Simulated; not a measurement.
## MoSi2, response to strain and stress

The parent structure is MoSi2 (space group I4/mmm, No. 139; a = 3.217 Å, c = 7.875 Å; relaxed with 0.1 eV smearing). Axes: x, y, z lie along a, b, c of the conventional cell.

Atoms relax in every strained cell; under biaxial strain the out-of-plane vector relaxes, under stress the whole cell.

All numbers come from DFT with PBE, PAW potentials and a 420 eV plane-wave cutoff, no SOC.

Candidates:
(a) biaxial strain +0.99 %, plane normal [001]
(b) tensor shear ε_yz = −1.29 %
(c) biaxial strain +0.60 %, plane normal [001]
(d) uniaxial strain ε_xx = +2.38 %

Notes on the quantities. energy relative to the base: free energy F.

Order them by energy relative to the base, lowest first.

(c) biaxial strain +0.60 %, plane normal [001] (+1.4 meV/atom), (a) biaxial strain +0.99 %, plane normal [001] (+3.8 meV/atom), (b) tensor shear ε_yz = −1.29 % (+5.5 meV/atom), (d) uniaxial strain ε_xx = +2.38 % (+9.0 meV/atom)

Each relaxation kept the symmetry of its starting cell; stability was not tested.
